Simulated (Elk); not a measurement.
**Input and output of a self-consistent single point for YHg₂ (P6/mmm, 3 atoms in the cell) (Elk)**

Method: Elk with PBEsol, all-electron FP-LAPW, Elk's shipped species files, APW+lo basis with extra local orbitals.

This input was run:

```
tasks
  0

xctype
  22

tforce
  .true.

rgkmax
  7.5

gmaxvr
  18.0

lmaxapw
  10

lmaxo
  8

nxlo
  2

lorbcnd
  .true.

lradstp
  2

nrmtscf
  2.0

lmaxi
  4

swidth
  0.00499791

maxscl
  100

avec
    9.0735807978   -0.0000000787    0.0000000000
   -4.5367903308    7.8579515136    0.0000000000
    0.0000000000    0.0000000000    6.4905346059

atoms
  2
  'Y.in'
  1
  0.0000000000  0.0000000000  0.0000000000    0.0 0.0 0.0
  'Hg.in'
  2
  0.3333333333  0.6666666667  0.5000000000    0.0 0.0 0.0
  0.6666666667  0.3333333333  0.5000000000    0.0 0.0 0.0

ngridk
  9 9 11
```

Log, with long lists cut:

```
│ Elk code version 10.2.4 │

All units are atomic (Hartree, Bohr, etc.)

│ Ground-state run starting from atomic densities │

Lattice vectors :
   9.073580798     -0.7870000000E-07   0.000000000
  -4.536790331       7.857951514       0.000000000
   0.000000000       0.000000000       6.490534606

Unit cell volume      :    462.7735441
Brillouin zone volume :   0.5360077658

Muffin-tin inner radius fraction :   0.1000000000E-01

Nuclei treated as point charges

Species :    1 (Y)
 parameters loaded from : Y.in
 name : yttrium
 nuclear charge    :   -39.00000000
 electronic charge :    39.00000000
 atomic mass :    162065.4502
 muffin-tin radius :    2.600000000
 number of radial points in muffin-tin :   1199
 atomic positions (lattice), magnetic fields (Cartesian) :
   1 :   0.00000000  0.00000000  0.00000000    0.00000000  0.00000000  0.00000000

Species :    2 (Hg)
 parameters loaded from : Hg.in
 name : mercury
 nuclear charge    :   -80.00000000
 electronic charge :    80.00000000
 atomic mass :    365653.2012
 muffin-tin radius :    2.594317158
 number of radial points in muffin-tin :   1399
 atomic positions (lattice), magnetic fields (Cartesian) :
   1 :   0.33333333 -0.33333333  0.50000000    0.00000000  0.00000000  0.00000000
   2 :  -0.33333333  0.33333333  0.50000000    0.00000000  0.00000000  0.00000000

Total number of atoms per unit cell :    3

Spin treatment :
 spin-unpolarised

Number of Bravais lattice symmetries :   24
Number of crystal symmetries         :   24
Crystal has inversion symmetry
Real symmetric eigensolver will be used

k-point grid :      9     9    11
k-point offset :    0.000000000       0.000000000       0.000000000
k-point set is reduced with full crystal symmetry group
Total number of k-points :       72

Muffin-tin radius times maximum |G+k| :    7.500000000
 using average radius
Maximum |G+k| for APW functions       :    2.888824804
   [... lines left out ...]
Maximum |G| for potential and density :    18.00000000
 potential will be trimmed for |G| > 2 gkmax
Constant for pseudocharge density :   12
Radial integration step length :    2

G-vector grid sizes :     54    54    40
Number of G-vectors :    45577

Maximum angular momentum used for
 APW functions                      :   10
 outer part of muffin-tin           :    8
 inner part of muffin-tin           :    4

Total nuclear charge    :   -199.0000000
Total core charge       :    152.0000000
Total valence charge    :    47.00000000
Total excess charge     :    0.000000000
Total electronic charge :    199.0000000

Effective Wigner radius, rₛ :   0.8218810098

Number of empty states         :   12
Total number of valence states :   36
Total number of core states    :  152

Conduction state local-orbitals added automatically
Total number of local-orbitals :  338

Exchange-correlation functional :     22     0     0
 PBEsol, Phys. Rev. Lett. 100, 136406 (2008)
 gradient requirement :    1
 generalised gradient approximation (GGA)

Smearing type :    3
 Fermi-Dirac
Smearing width :   0.4997910000E-02
Effective electronic temperature (K) :    1578.215154

Mixing type :    3
 Broyden mixing, J. Phys. A: Math. Gen. 17, L317 (1984)

Kohn-Sham potential initialised from atomic data
│ Self-consistent loop started │
│ Loop number : 1 │
 total energy                :     -42681.8035749
│ Loop number : 2 │
 total energy                :     -42682.8591310
RMS change in Kohn-Sham potential (target) :   0.1788696593     (  0.1000000000E-05)
Absolute change in total energy (target)   :    1.055556128     (  0.1000000000E-03)
│ Loop number : 3 │
 total energy                :     -42686.3390790
RMS change in Kohn-Sham potential (target) :   0.1562917600     (  0.1000000000E-05)
Absolute change in total energy (target)   :    3.743836971     (  0.1000000000E-03)
│ Loop number : 4 │
 total energy                :     -42688.3350552
RMS change in Kohn-Sham potential (target) :   0.1296242181     (  0.1000000000E-05)
Absolute change in total energy (target)   :    2.931935495     (  0.1000000000E-03)
│ Loop number : 5 │
 total energy                :     -42711.8682435
RMS change in Kohn-Sham potential (target) :   0.4412208434E-01 (  0.1000000000E-05)
Absolute change in total energy (target)   :    24.26617219     (  0.1000000000E-03)
   [... lines left out ...]
Absolute change in total energy (target)   :   0.2026643761E-01 (  0.1000000000E-03)
│ Loop number : 16 │
 total energy                :     -42696.7581591
RMS change in Kohn-Sham potential (target) :   0.1801378624E-05 (  0.1000000000E-05)
Absolute change in total energy (target)   :   0.6012726037E-02 (  0.1000000000E-03)
│ Loop number : 17 │
 total energy                :     -42696.7579491
RMS change in Kohn-Sham potential (target) :   0.8170245660E-06 (  0.1000000000E-05)
Absolute change in total energy (target)   :   0.1293231602E-02 (  0.1000000000E-03)
│ Loop number : 18 │
 total energy                :     -42696.7577546
RMS change in Kohn-Sham potential (target) :   0.1673400693E-06 (  0.1000000000E-05)
Absolute change in total energy (target)   :   0.1288183557E-03 (  0.1000000000E-03)
│ Loop number : 19 │
 total energy                :     -42696.7577763
RMS change in Kohn-Sham potential (target) :   0.4345137488E-07 (  0.1000000000E-05)
Absolute change in total energy (target)   :   0.5393841275E-04 (  0.1000000000E-03)
Convergence targets achieved

│ Loop number : 20 │

Energies :
 Fermi                       :     0.308452356970
 sum of eigenvalues          :     -26216.1500192
 electron kinetic            :      48852.9201710
 core electron kinetic       :      48382.7884507
 Coulomb                     :     -90705.2407383
 Coulomb potential           :     -73957.1639237
 nuclear-nuclear             :     -3013.03464368
 electron-nuclear            :     -101427.248266
 Hartree                     :      13735.0421709
 Madelung                    :     -53726.6587764
 xc potential                :     -1111.90626653
 exchange                    :     -831.175509878
 correlation                 :     -13.2577964251
 electron entropic           :    -0.390154130522E-02
 total energy                :     -42696.7577751

Density of states at Fermi energy :    46.93304114
 (states/Hartree/unit cell)

Estimated indirect band gap :   0.1378573167E-02
 from k-point     13 to k-point     42
Estimated direct band gap   :   0.8464867582E-02
 at k-point     57

Charges :
 core                        :    152.0000000
 valence                     :    47.00000000
 interstitial                :    5.041817103
 muffin-tins (core leakage)
  species :    1 (Y)
   atom    1                 :    36.74464505     (  0.8940896699E-05)
  species :    2 (Hg)
   atom    1                 :    78.60676892     (  0.2261440415E-03)
   atom    2                 :    78.60676892     (  0.2261440415E-03)
 total in muffin-tins        :    193.9581829
 total calculated charge     :    198.9995589
 total charge                :    199.0000000
 error                       :   0.4410703617E-03

│ Self-consistent loop stopped │

Forces :
 species :    1 (Y)
  atom :    1
   Hellmann-Feynman          :    -0.00000000   -0.00000000    0.00000000
   IBS                       :     0.00000000    0.00000000    0.00000000
   total force               :     0.00000000    0.00000000    0.00000000
   total magnitude           :     0.00000000
 species :    2 (Hg)
  atom :    1
   Hellmann-Feynman          :     0.00000000   -0.00000000   -0.00000000
   IBS                       :    -0.00000000    0.00000000    0.00000000
   total force               :    -0.00000000    0.00000000    0.00000000
   total magnitude           :     0.00000000
  atom :    2
   Hellmann-Feynman          :    -0.00000000    0.00000000   -0.00000000
   IBS                       :     0.00000000   -0.00000000    0.00000000
   total force               :     0.00000000   -0.00000000    0.00000000
   total magnitude           :     0.00000000
```

The run converged in 20 iterations. The count includes the last loop, which Elk runs after its targets are met.

The starting cell comes from a database of computed structures (which also holds hypothetical and non-ambient phases and stackings), without a prior relaxation at this level. Its lattice was rescaled by a random factor within 2.5 % of one. Spin-orbit coupling is off. Values depend on the basis (sphere radii, cutoffs, local orbitals), which need not be converged. The log's line on a gap gives a spacing of levels on this mesh, which the program prints for metals too.

Cost on one core of a shared machine: roughly 5 min.
